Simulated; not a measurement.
A computed series for PbF2: response to strain

Start from PbF$_{2}$ in the fluorite structure (space group Fm-3m, No. 225).

```yaml
crystal:
  lattice:
    - [0.00000, 3.00037, 3.00037]
    - [3.00037, 0.00000, 3.00037]
    - [3.00037, 3.00037, 0.00000]
  atoms:
    - { symbol: Pb, position: [0.00000, 0.00000, 0.00000] }
    - { symbol: F, position: [0.25000, 0.25000, 0.25000] }
    - { symbol: F, position: [0.75000, 0.75000, 0.75000] }
```

Cartesian axes are those of the cell as printed.

Strains are applied to the cell and any free atomic positions relax; under biaxial strain the out-of-plane vector relaxes too.

Level of theory: PBE (PAW, scalar-relativistic without spin-orbit coupling).

Notes on the quantities. energy relative to the base: free energy F.

```csv
"biaxial strain, plane normal [111], relaxed out of plane (%)",energy relative to the base (meV/atom)
0,0.0
0.42,?
0.83,0.6
1.25,1.5
1.67,2.6
2.08,4.0
2.5,5.8
```

Question: Fit ΔE = Aε² + Bε³ (ε in %) to the rows shown and predict the withheld row.

Answer: Least squares on the printed values gives A = 0.940 and B = -0.0053 meV/atom (largest residual 0.0 meV/atom); this predicts 0.2 meV/atom, and the run gives 0.2 meV/atom, in agreement.

No phonon test of stability was made.
